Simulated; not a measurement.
# Migration barriers: interstitial As in silicon with all lengths changed by +1 %, charge state -1

Consider interstitial As in silicon with all lengths changed by +1 %, charge state -1. These are PBE, PAW (plane waves to 420 eV) values and carry that method's errors.

64-site cell at the strained lattice (strain from the relaxed PBE one, atoms relaxed), a 2×2×2 k-point mesh shifted by half a step, smearing 0.01 eV, spin-restricted, no finite-size correction. No zero-point or tunnelling terms. The charge state is imposed; whether it is stable for some Fermi level was not computed. Sites that were not tried may lie lower.

Barriers: single points on a 3×3×3 k-point mesh shifted by half a step at the bands' geometries.

```json
[
 {"Route": "one As atom jumps by itself", "Start site over the lowest site run (eV)": "0.00", "Hop (Å)": "1.24", "Forward barrier (eV)": "0.06", "Backward barrier (eV)": "0.06", "Neighbours at the start": "2 Si at 2.30, 2 Si at 2.63, 2 Si at 2.92 Å", "Neighbours at the saddle": "Si at 2.27, Si at 2.34, Si at 2.69, Si at 2.82, Si at 2.83 Å", "Saddle order": "not checked, on a symmetry element", "Forward, on the band's own sampling (eV)": "0.06"}
]
```

The hop joins two equivalent sites close together and may only reorient the defect locally. Whether such hops alone carry As through the crystal was not checked, so 0.06 eV is the barrier of this single hop, not of long-range diffusion.

Paths come from climbing-image nudged elastic band runs.  A band can be held on a symmetry element, so unchecked saddle points there may be too high. A further band (several atoms move together, As the farthest, 1.42 Å) gave 0.59 eV forward on its own sampling, 0.59 eV above the lowest site run, but at one of its points the charge lies in the host's bands or the defect's levels are part-filled, so it is not taken as a result.

The whole set of runs took roughly 7 core-hours.
